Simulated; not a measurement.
## How far PBE and r2SCAN part for AlP, biaxial strain −2.45 %, plane normal [111], relaxed out of plane

The reference is AlP in the zinc blende structure (space group F-43m, No. 216; a = 5.5078 Å). Axes: x, y, z lie along the cube axes.

(Cell as relaxed with PBE.)

Levels (PAW): PBE (420 eV, spin-orbit coupling left out); r2SCAN (500 eV, spin-orbit coupling left out).

Each level relaxes its own structure.

| base | PBE | r2SCAN |
|---|---|---|
| volume per atom | 20.88 Å³ | 20.56 Å³ |
| lattice parameter a | 5.508 Å | 5.479 Å |
| band gap | 1.63 eV | 1.93 eV |

Now apply this change: biaxial strain −2.45 %, plane normal [111], relaxed out of plane (Cartesian); in-plane vectors clamped, the third vector and the atoms free.

| quantity | PBE | r2SCAN |
|---|---|---|
| pressure (mean of the normal stresses, compression positive) | 32.1 kbar | [?] |
| smallest direct gap | 3.12 eV | [?] |
| valley order (the lowest conduction-band minima on the path, energy above the VBM, named in the base's zone) | X along [100] 1.40 eV; L along [1-11] 2.62 eV | [?] |

Question: Predict the r2SCAN column.

Answer: 
- pressure (mean of the normal stresses, compression positive), r2SCAN: 35.3 kbar
- smallest direct gap, r2SCAN: 3.86 eV
- valley order (the lowest conduction-band minima on the path, energy above the VBM, named in the base's zone), r2SCAN: X along [100] 1.69 eV; L along [1-11] 3.18 eV

PBE's pressure lies 3.2 kbar below r2SCAN's; PBE's smallest direct gap lies 0.74 eV below r2SCAN's; both order the valleys alike. Neither level is exact; r2SCAN is the comparison here, not a measurement.

Stability against distortions was not tested.
